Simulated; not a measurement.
Defect: O-vacancy pair (O on one host N site, one N site vacant) in wurtzite GaN, charge state +2. The step: a nearby N atom hops onto the vacant site (O-vacancy distance between ideal sites 3.21 Å before and 3.22 Å after); the atom moves 3.20 Å along (-0.34, -0.67, -0.50) of the unit cell; the moving atom starts with neighbours Ga at 1.94, Ga at 1.95, Ga at 1.99, Ga at 2.00 Å and ends with Ga at 1.93, Ga at 1.94, Ga at 1.97, Ga at 2.02 Å. A PBE band (plane-wave PAW, one k-point at (0.125, 0.250, 0.250), 72 host sites, 58 SCF runs with any check of the saddle's order, static, no finite-size correction) gives a forward barrier of 3.53 eV. The saddle point's order was not checked. The charge state is imposed; whether it is stable for some Fermi level was not computed. Forms of the defect that were not tried may lie lower. The start lies 0.063 eV above the lowest site run (PBE).

Single points at the band's start and saddle point can refine it. Rough cost of one point, in units of the band's mean SCF on the same machine:

| Level | Cost of one point |
|---|---|
| PBE, a 2×2×2 k-point mesh shifted by half a step along c | about 4 |
| r2SCAN at 500 eV, one k-point at (0.125, 0.250, 0.250) | about 3 |

### Question
Which of these move the barrier by more than 0.1 eV, and how far does each move it?

### Answer
Only r2SCAN moves it by more than 0.1 eV. 
PBE, a 2×2×2 k-point mesh shifted by half a step along c: -0.03 eV; r2SCAN at 500 eV, one k-point at (0.125, 0.250, 0.250): +0.26 eV. Each functional is compared with PBE at the same k-points.

The program is a code for electronic structure.
